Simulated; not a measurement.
The reference is Co₂C (space group Pnnm, No. 58; a = 4.301 Å, b = 4.314 Å, c = 2.840 Å; non-magnetic).

Computed with PBEsol, no spin-orbit coupling.

One change was made to it. Results:

```tsv
quantity	base	after
density	8.18 g/cm³	8.23 g/cm³
shortest interatomic distance	3.547 bohr	3.541 bohr
band gap	zero	zero
```

Question: What was done to the base?
A) pressure 5 GPa
B) pressure −1 GPa
C) pressure 1.5 GPa
D) pressure −2 GPa
E) pressure 7.5 GPa

Answer: C, pressure 1.5 GPa. For comparison, the density in the other runs: pressure 5 GPa gives 8.32 g/cm³; pressure 7.5 GPa gives 8.39 g/cm³; pressure −2 GPa gives 8.13 g/cm³; pressure −1 GPa gives 8.16 g/cm³.

Load acts through the strain it causes; cell and atoms are relaxed under it. Stability against distortions was not tested. Competing high-pressure phases were not computed. Starting moments died away, wholly or in part, for the base; another magnetic solution may exist. The final runs are not spin-polarised.
